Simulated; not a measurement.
Start from KNbO$_{3}$ in the cubic perovskite structure (space group Pm-3m, No. 221; a = 3.9865 Å).

It is then changed as follows: every lattice vector is stretched by 1.32 %; the atoms relax in the strained cell.

Levels (PAW): PBEsol (420 eV, no spin-orbit coupling); r2SCAN (500 eV, no spin-orbit coupling); HSE06 (420 eV, no spin-orbit coupling).

One geometry, relaxed with PBEsol, under each level:

```tsv
level	band gap	lowest conduction level above the VBM at special points	pressure
PBEsol	1.45 eV	Γ 1.45 eV; X 1.56 eV; M 4.04 eV; R 5.15 eV	-6.86 GPa
r2SCAN	1.87 eV	Γ 1.87 eV; X 1.97 eV; M 4.39 eV; R 5.52 eV	-5.82 GPa
HSE06	2.74 eV	Γ 2.74 eV; X 2.85 eV; M 5.49 eV	–
```

Single points use the geometry relaxed with PBEsol. Their cutoffs differ, which shifts pressures a little. HSE06 gaps are upper bounds (no full band path). Whether these cells are dynamically stable was not tested. Many cubic perovskites are stable only at high temperature; tilts and polar distortions were not tested. This is not the structure that KNbO3 has at room temperature and ambient pressure.
